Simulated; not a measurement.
System: interstitial H in zinc-blende ZnS (charge state +1). All values below come from PBE, PAW (plane waves to 420 eV).

64-site cell at the relaxed PBE lattice, the Γ point alone, smearing 0.01 eV, spin-restricted, no finite-size correction. No zero-point or tunnelling terms. The charge state is imposed; whether it is stable for some Fermi level was not computed. Sites that were not tried may lie lower. The start lies 0.15 eV above the lowest site run (PBE).

Barriers: single points on a 2×2×2 k-point mesh shifted by half a step at the bands' geometries.

The step: several atoms move together, H the farthest; the atom moves 1.65 Å along (-0.28, -0.08, 0.08) of the unit cell; the moving atom starts with neighbours S at 1.35 Å and ends with S at 1.35; Zn at 2.15 Å.

**Question.** What is the computed migration barrier of this step (PBE, PAW)?

**Answer.** 0.034 eV forward and 0.18 eV backward. At the saddle the moving atom has neighbours S at 1.37 Å. The saddle point's order was not checked, and it lies on a symmetry element of the cell, where a band can be held.
